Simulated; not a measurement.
A periodic model of amorphous germanium selenide (Ge₄₅Se₄₅):

```
GeSe
1.0
   13.18061    -0.83410     0.65543
   -0.83410    14.28722     0.14178
    0.65543     0.14178    13.03652
Ge Se
45 45
Direct
  0.57915   0.41429   0.62681
  0.08057   0.20778   0.63585
  0.43365   0.53749   0.46842
  0.81758   0.72955   0.06598
  0.12102   0.00819   0.81097
  0.77483   0.49331   0.49166
  0.36482   0.70991   0.99501
  0.60698   0.63048   0.48886
  0.92037   0.48702   0.66186
  0.72898   0.97929   0.91699
  0.23770   0.49149   0.94680
  0.71403   0.35255   0.82514
  0.78300   0.69012   0.26171
  0.68738   0.79869   0.59254
  0.51335   0.75982   0.21920
  0.45323   0.89311   0.04671
  0.60225   0.12262   0.68712
  0.47755   0.33051   0.23053
  0.53938   0.62625   0.98380
  0.82900   0.26394   0.07460
  0.25967   0.39692   0.34664
  0.36815   0.84358   0.40162
  0.80212   0.63702   0.85028
  0.07641   0.64632   0.25486
  0.79318   0.05742   0.19747
  0.91004   0.50273   0.09819
  0.96792   0.15525   0.99980
  0.13968   0.17126   0.89013
  0.16183   0.94395   0.31068
  0.89197   0.24604   0.49731
  0.32436   0.19992   0.53178
  0.36536   0.48373   0.16671
  0.17931   0.24349   0.13963
  0.89850   0.64926   0.50919
  0.40210   0.02165   0.83375
  0.21136   0.81775   0.02495
  0.05827   0.71232   0.69830
  0.57123   0.16119   0.95196
  0.66596   0.85403   0.79635
  0.41607   0.10007   0.39083
  0.27221   0.00571   0.57024
  0.46747   0.62729   0.75727
  0.92098   0.36682   0.23094
  0.90314   0.98219   0.98116
  0.73193   0.19520   0.35808
  0.75326   0.55014   0.03404
  0.26081   0.92064   0.74049
  0.45913   0.97841   0.51495
  0.47962   0.86872   0.84806
  0.73171   0.13735   0.82712
  0.88874   0.76057   0.64685
  0.52417   0.58919   0.18115
  0.69697   0.24312   0.54451
  0.15789   0.21901   0.46164
  0.27978   0.24080   0.97663
  0.18399   0.86517   0.48755
  0.93328   0.41325   0.41847
  0.66642   0.51529   0.77682
  0.35885   0.98013   0.26859
  0.41793   0.45489   0.98077
  0.44156   0.36581   0.42432
  0.62568   0.02831   0.06915
  0.28586   0.64976   0.83651
  0.95049   0.38541   0.97119
  0.97466   0.57194   0.81828
  0.56076   0.17895   0.27482
  0.93482   0.74924   0.34902
  0.06351   0.59465   0.54872
  0.71254   0.96496   0.64489
  0.40067   0.48409   0.65544
  0.05089   0.11105   0.15429
  0.48901   0.74002   0.59827
  0.64564   0.76931   0.35883
  0.30805   0.21987   0.25227
  0.72918   0.02370   0.37632
  0.88088   0.91630   0.15503
  0.02017   0.04327   0.67217
  0.65287   0.31319   0.01793
  0.11644   0.39013   0.18961
  0.20798   0.26806   0.74042
  0.20999   0.79425   0.22367
  0.01183   0.87673   0.89515
  0.93807   0.29785   0.67465
  0.24573   0.59218   0.11123
  0.64053   0.79088   0.06050
  0.72255   0.52838   0.31913
  0.28873   0.57705   0.39535
  0.30317   0.98711   0.01200
  0.53738   0.28590   0.77164
  0.01321   0.65734   0.07906
```

These are PBE, scalar-relativistic without spin-orbit coupling, PAW (unnamed code default set, large-core Se) (plane waves to 420 eV) values and carry that method's errors. Neutral PBE cell, which sets geometry, pressure and energy: sampling: a 2×2×2 Γ-centred mesh; Fermi-Dirac width 0.05 eV; no spin polarisation.

Preparation: random packing, a CHGNet melt and quench, and a DFT relaxation. The hot cell started wider than the set density and was brought back towards it in steps. It is the lowest in DFT energy of 8 quenches. It is a model cell: composition and starting density were chosen by hand, and all elements were melted together. No dispersion term was used. Its density started from a set value of 4.64 and ended at 4.64 g/cm³. The simulated quench (nominally 30 K/ps over its main leg) is rapid and tends to freeze in more defects than a deposited or slowly cooled glass has. One small periodic cell is one sample of the glass; other quenches scatter about these values. The volume was held where the preparation left it and the shape relaxed.

Question: Give the pressure, the energy against reference phases and the spacing of the highest filled and lowest empty levels.

Answer: 
The pressure on a 2×2×2 Γ-centred mesh is 1.10 GPa and the largest force and stress component on that mesh (the relaxation ran on one k-point at (1/4, 1/4, 1/4)) is 0.06 eV/Å and 1.1 GPa. The energy relative to GeSe (Pnma) (lowest mix at this level among the phases computed, not always the ambient ones) comes out as 0.105 eV/atom and the gap on a 2×2×2 Γ-centred mesh (PBE) comes out as 0.56 eV. The gap at the zone centre (PBE) is 0.61 eV and the distance between the nearest levels spread over more than a fifth of the atoms or a third of the atoms of their main element (six at least) (PBE, zone centre) comes out as 0.61 eV.

Question: At PBE and the zone centre, how localised are the states just below and above the Fermi level (participation number: the atoms over which a state spreads)?

Answer: The highest filled state is spread over 24.5 atoms' worth, largest on Ge19, with weights by element (charge in smoothed Voronoi cells) Ge 0.51, Se 0.49. The lowest empty state is spread over 48.4 atoms' worth, largest on Ge20, with weights by element (charge in smoothed Voronoi cells) Ge 0.56, Se 0.44.

Bonds are counted up to Ge-Ge 2.85 Å, Ge-Se 2.84 Å, Se-Se 2.76 Å.

Added carriers, by PBE, scalar-relativistic without spin-orbit coupling, PAW (unnamed code default set, large-core Se) on one k-point at (1/4, 1/4, 1/4). Charged cells keep the cell fixed and stand in a uniform background, with no image correction, at a width of 0.01 eV; where the count is odd the moment is locked at 1 μB, unless the neutral cell bore moments. Each starts from the undistorted neutral geometry alone. PBE's self-interaction favours spread-out carriers, so it can miss traps that a hybrid finds.

Question: What happens at PBE when the cell takes an extra electron and the atoms relax?

Answer: Relaxation lowers the charged cell by 0.10 eV. The largest moves are Ge43 0.22 Å, Ge26 0.18 Å, Ge20 0.17 Å, Se90 0.14 Å. The level that holds the added charge spreads over 23.4 atoms' worth, most on Ge20 (weight 0.15): a partly localised carrier. No bond crosses its cut-off with a change of over 0.15 Å. Made neutral again at that geometry, the cell lies +0.14 eV from the neutral start (a closed shell was imposed there, with levels 0.52 eV apart, so this is an upper bound).

Question: What happens at PBE when the cell takes a hole and the atoms relax?

Answer: Relaxation lowers the charged cell by 0.11 eV. The largest moves are Se78 0.31 Å, Ge20 0.24 Å, Ge25 0.19 Å, Ge14 0.16 Å. The level that was emptied spreads over 35.3 atoms' worth, most on Se78 (weight 0.07): a carrier spread over the cell. No bond crosses its cut-off with a change of over 0.15 Å. Made neutral again at that geometry, the cell lies +0.11 eV from the neutral start (a closed shell was imposed there, with levels 0.57 eV apart, so this is an upper bound).
